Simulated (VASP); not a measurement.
## SnTe: transverse stress against strain

SnTe (rock salt, Fm-3m, 30.293 Å³/atom and stress up to 0.10 GPa in the relaxed cell, cube axes along x, y and z) under a strain ε along a cube axis (axis z), the other axes held. LDA in VASP (plane waves, PAW), 480 eV, 8×8×8 Γ-centred mesh, Gaussian smearing 0.05 eV; ions are relaxed, or left where forces stay under 0.02 eV/Å, within the symmetry of each cell. Stress is positive for a compressed cell.

Here s stands for strain and y for stress xx.

| strain (%) | stress xx (GPa) |
|---|---|
| -3.00 | ? |
| -1.50 | 0.19 |
| -1.00 | 0.17 |
| -0.50 | 0.13 |
| 0.00 | 0.10 |
| 0.50 | 0.07 |
| 1.00 | 0.03 |
| 1.50 | 0.00 |

Fit y of the 7 rows that show it with a straight line. Means: s 0, y 0.099. About the means, the sum of products is -0.45500 and the sum of squares of s is 7.0000; the slope is their ratio. Least squares gives y = 0.099 - 0.0650·s. Residuals (row less fit): -0.007, 0.006, -0.002, 0.001, 0.004, -0.004, -0.002; standard error 0.005 (degrees of freedom: 5). The slope gives the elastic constant C12 = 6.5 ± 0.2 GPa (± standard error of the fit, which holds the terms cut off).

Estimate the missing y (s = -3.00); what did the run itself give?

y = 0.099 - 0.0650 × (-3.0) = 0.294 GPa. The calculation gives 0.26 GPa, 0.034 GPa below the prediction (13.1 % of the range of y in the table). The row lies outside the fitted rows, so this is an extrapolation. The scatter of the fitted rows lies at the last printed digit.

A polynomial of degree 2 through the 12 other runs of the series gives 0.27 there, close to the run's 0.26, so smooth curvature, which the straight line leaves out, accounts for most of the miss. Spin-orbit coupling is left out, which can shift these values for the heavy elements here. SnTe stands in this structure, which distorts at low temperature. Rows are the converged runs of the series near zero and its far end; series whose fitted rows scatter by over a few per cent of the range, as at a crossing or softening among them, aren't shown in this form, nor equations of state whose B0' disagrees with the runs' pressures. Most that stay on the fit to the last digits aren't either.
